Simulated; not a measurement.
A 54-atom cell of Mo vacancy + C interstitial in bcc Mo, charge 0, off equilibrium (a step of a relaxation). Level of theory: PBE, PAW (plane waves to 420 eV). 4×4×4 shifted k-points, no spin polarisation. The relaxation began from host sites. No random moves were made, so the site's symmetry is held. Other starts of this defect can end lower.

```
54
Lattice="9.482 0.000 0.000 0.000 9.482 0.000 0.000 0.000 9.482" Properties=species:S:1:pos:R:3 pbc="T T T"
Mo     1.516     1.527     1.527
Mo    -0.059     0.000     3.181
Mo     1.581     1.585     4.741
Mo    -0.059     0.000     6.301
Mo     1.516     1.527     7.955
Mo    -0.059     3.181     0.000
Mo     1.581     4.741     1.585
Mo    -0.010     3.150     3.150
Mo     1.552     4.741     4.741
Mo    -0.010     3.150     6.332
Mo     1.581     4.741     7.897
Mo    -0.059     6.301     0.000
Mo     1.516     7.955     1.527
Mo    -0.010     6.332     3.150
Mo     1.581     7.897     4.741
Mo    -0.010     6.332     6.332
Mo     1.516     7.955     7.955
Mo     3.361     0.000     0.000
Mo     4.764     1.614     1.614
Mo     3.167     0.000     3.149
Mo     4.750     1.571     4.741
Mo     3.167     0.000     6.333
Mo     4.764     1.614     7.868
Mo     3.167     3.149     0.000
Mo     4.750     4.741     1.571
Mo     3.150     3.155     3.155
Mo     4.735     4.741     4.741
Mo     3.150     3.155     6.327
Mo     4.750     4.741     7.911
Mo     3.167     6.333     0.000
Mo     4.764     7.868     1.614
Mo     3.150     6.327     3.155
Mo     4.750     7.911     4.741
Mo     3.150     6.327     6.327
Mo     4.764     7.868     7.868
Mo     6.359     0.000     0.000
Mo     7.909     1.579     1.579
Mo     6.325     0.000     3.149
Mo     7.897     1.589     4.741
Mo     6.325     0.000     6.334
Mo     7.909     1.579     7.904
Mo     6.325     3.149     0.000
Mo     7.897     4.741     1.589
Mo     6.339     3.154     3.154
Mo     7.916     4.741     4.741
Mo     6.339     3.154     6.329
Mo     7.897     4.741     7.894
Mo     6.325     6.334     0.000
Mo     7.909     7.904     1.579
Mo     6.339     6.329     3.154
Mo     7.897     7.894     4.741
Mo     6.339     6.329     6.329
Mo     7.909     7.904     7.904
C      1.301     0.000     0.000
```

**Question.** Which atoms (counted from 1) feel the largest forces, and how much energy is released by the end of this relaxation?

**Answer.** 
```csv
atom,Fx,Fy,Fz,size (eV/Å)
Mo18,1.20,0.00,0.00,1.20
Mo1,0.13,-0.36,-0.36,0.52
Mo13,0.13,0.36,-0.36,0.52
Mo5,0.13,-0.36,0.36,0.52
Mo17,0.13,0.36,0.36,0.52
Mo19,-0.31,-0.29,-0.29,0.51
Mo23,-0.31,-0.29,0.29,0.51
Mo31,-0.31,0.29,-0.29,0.51
Mo35,-0.31,0.29,0.29,0.51
```
Relaxation lowers the energy by 0.20 eV.
